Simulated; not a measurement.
Start of a relaxation of a one-dimensional MgO body, 2 atoms a period:

```xyz
2
Lattice="11.0000 0.0000 0.0000 0.0000 11.0000 0.0000 0.0000 0.0000 3.8160" Properties=species:S:1:pos:R:3 pbc="T T T"
Mg     5.5000     5.5000     0.0000
O      5.5000     5.5000     1.9080
```

Level of theory: PBE (plane waves to 420 eV, PAW). Mesh 1×1×80. No spin polarisation. It repeats along c; a and b span vacuum. A hypothetical model. Fermi–Dirac width 0.02 eV. The period is free; symmetry keeps the atoms evenly spaced on a straight line, so buckling or pairing isn't tested.

**Question.** What does it relax into, and how much energy is released?

**Answer.** The free energy falls by 0.190 eV a period.

```xyz
2
Lattice="11.0000 0.0000 0.0000 0.0000 11.0000 0.0000 0.0000 0.0000 3.6085" Properties=species:S:1:pos:R:3 pbc="T T T"
Mg     5.5000     5.5000     0.0000
O      5.5000     5.5000     1.8043
```
